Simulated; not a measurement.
## Amorphous C₁₀₀

Preparation: random packing, a CHGNet melt and quench, and a DFT relaxation. The hot cell started wider than the set density and was brought back towards it in steps. It is the lowest in DFT energy of 2 quenches. It is a model cell: composition and starting density were chosen by hand, and all elements were melted together. The geometry includes D3(BJ) dispersion.

Calculation: PBE-D3(BJ), scalar-relativistic without spin-orbit coupling (plane waves to 420 eV, PAW). Geometry, pressure, stress and energy are those of the PBE run. Its sampling: a 2×2×2 Γ-centred mesh; Fermi-Dirac width 0.01 eV; collinear spin, started from moments on atoms (at the end a net moment of 0.0 μB, with unpaired spins of both signs, a broken-symmetry state; no other order was tried). In the spin-polarised cell the level spacing at the Fermi energy can part levels of unlike spin. The levels at the Fermi energy are partly filled. A closed spacing in one fast-quenched cell at PBE doesn't show the material to be a metal.

```json
{
 "number_of_atoms_in_the_cell": "100",
 "Density (volume relaxed, with D3(BJ))": "2.10 g/cm³",
 "volume_per_atom": "9.52 Å³",
 "Pressure on a 2×2×2 Γ-centred mesh": "0.03 GPa",
 "Largest force and stress component on that mesh (the relaxation ran on one k-point at (1/4, 1/4, 1/4))": "0.21 eV/Å and 0.2 GPa",
 "Energy relative to graphite (lowest mix at this level among the phases computed, not always the ambient ones)": "0.741 eV/atom",
 "Level spacing at the Fermi energy on a 2×2×2 Γ-centred mesh (PBE)": "within the smearing (under twice its width)",
 "net_moment": "0.04 μB (unpaired spins of both signs, a broken-symmetry state)"
}
```

Cut-offs for bonds: C-C 1.74 Å.

* **Mean coordination of C**: 2.96 (5 with 2, 94 with 3, 1 with 4)
* **Mean C-C bond**: 1.442 Å (spread 0.056 Å, 148 counted)
* **Bond angle at C**: mean 119.6°, spread 13.3°

Its density started from a set value of 2.12 g/cm³. The quench (nominally 820 K/ps over its main leg) was far faster than any real one, so the model tends to hold more defects than a real film. One small periodic cell is one sample of the glass; other quenches scatter about these values. Volume and shape were free in the relaxation. On a 2×2×2 Γ-centred mesh force components of up to 0.21 eV/Å stay, since the relaxation ran on one k-point at (1/4, 1/4, 1/4).
